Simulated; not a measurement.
System: Al vacancy in TiAl3 (I4/mmm) (neutral cell). The step: a nearby Al atom hops onto the vacant site; the atom moves 2.81 Å along (0.00, -0.49, -0.24) of the unit cell; the moving atom starts with neighbours 2 Al at 2.71, 2 Al at 2.73, Al at 2.86, 2 Al at 2.90; 2 Ti at 2.88, Ti at 2.90, Ti at 2.91 Å and ends with 2 Al at 2.82, Al at 2.87, Al at 2.91, 3 Al at 2.92; 2 Ti at 2.72, 2 Ti at 2.73 Å. DFT values are from the program (plane-wave PAW, 420 eV unless said) in a cell of 72 host sites, spin-restricted, static, with no finite-size correction. Forms of the defect that were not tried may lie lower. For the PBE band: the saddle point's order was not checked, and it lies on a symmetry element of the cell, where a band can be held.

```
Level                                                                           Forward barrier (eV)  Cost of the band or of the saddle's single point
------------------------------------------------------------------------------  --------------------  ------------------------------------------------
CHGNet universal potential (has no charge state), its own band                                  0.49                                                 -
PBE, a 2×2×2 k-point mesh shifted by half a step, band relaxed                                  1.15                      very roughly 60 core-minutes
PBE, a 3×3×4 k-point mesh shifted by half a step, same geometries                               1.13                    around 13 core-minutes (rough)
r2SCAN at 500 eV, a 2×2×2 k-point mesh shifted by half a step, same geometries                   [?]                            roughly 9 core-minutes
```

### Question
What belongs in the gaps?

### Answer

- r2SCAN at 500 eV, a 2×2×2 k-point mesh shifted by half a step, same geometries, Forward barrier (eV): 1.32

The program is a first-principles code.
